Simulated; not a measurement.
Neutral impurities on the Ir site of fcc Ir: relaxed bond lengths against the impurity's covalent radius (Cordero's table). Level of theory: PBE, PAW (plane waves to 420 eV). Details: 32-site cell; 6×6×6 shifted k-points; no spin–orbit coupling; not converged in cell size; the relaxation kept the symmetry of the starting site.

| impurity | x: covalent radius (Å) | y: mean distance to the nearest shell of neighbours (Å) |
|---|---|---|
| B | 0.84 | 2.72 |
| Cl | 1.02 | 2.79 |
| S | 1.05 | 2.76 |
| Rh | 1.42 | 2.74 |
| Pt | 1.36 | ? |

Fit a straight line to the 4 complete rows and predict the last.

Means: x = 1.083, y = 2.752; Sxx = 0.178, Sxy = 0.001. Slope 0.001 / 0.178 = 0.01, intercept 2.752 − 0.01 × 1.083 = 2.74 Å; the rows scatter by 0.04 Å about the line, and R² = 0.00, so there is no linear trend with covalent radius in these rows, and the line predicts little more than their mean. Prediction: 2.74 + 0.01 × 1.36 = 2.75 Å. The calculation gave 2.76 Å, 0.01 Å above the line, within its scatter.
